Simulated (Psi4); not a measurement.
Psi4 1.11, unrestricted B3LYP/def2-svp: Co(OMe)(SH)(OH2)2 (C[O][Co](<-[OH2])(<-[OH2])[SH]), charge 0, multiplicity 4, 14 atoms. The geometry is a generated start, not checked to be a minimum at this level.

| Item | Result |
|---|---|
| task | energy |
| method | b3lyp |
| basis | def2-svp |
| memory | 32 GB |
| maxiter | 100 |
| keys of the molecule block | symmetry c1 |
| scf_type | df (default) |
| diis_max_vecs | 10 (default) |
| scf_initial_accelerator | adiis (default) |
| e_convergence | 1e-06 (default) |
| d_convergence | 1e-06 (default) |
| dft_radial_points | 75 (default) |
| dft_spherical_points | 302 (default) |
| basis functions | 145 |
| grid points | 301979 |

It runs on a single node (AMD EPYC (Zen 5), 96 cores on 1 socket, no SMT, 12 L3 cache groups).

Times are wall-clock medians of two to five runs, from launch to exit, with nothing else on the machine. Unless noted, each process is bound to its own block of adjacent cores. Build: conda-forge: OpenMP (LLVM), MKL, Libint2. Other compilers and libraries give other times. Scratch files lie in a memory file system.

All on 16 threads. The candidates, on 16 cores each, agree within 1.0 meV/atom in energy, 0.050 in <S²>:
A. guess = auto, which took SAD (default)
B. guess = core
C. guess = modhuckel
D. guess = gwh
E. guess = huckel
F. guess = sap

### Question
Which choice gives the shortest wall time?

### Answer
F and D, at 5.8 s to 5.9 s, level within 8 % or the scatter of repeats. At the other end C takes 1.9× as long.

| candidate | wall time | repeats | SCF iterations |
|---|---|---|---|
| F | 5.8 s | 3 runs within 2 % | 28 |
| D | 5.9 s | 3 runs within 2 % | 30 |
| B | 6.2 s | 2 runs within 1 % | 32 |
| A | 8.6 s | 2 runs within 1 % | 43 |
| E | 11 s | 2 runs within 1 % | 57 |
| C | 11 s | 2 runs within 1 % | 60 |

From the slowest to the fastest: The largest move is in exchange-correlation on the grid (Form V): 6.9 s to 3.2 s. The count of SCF iterations goes from 60 to 28.
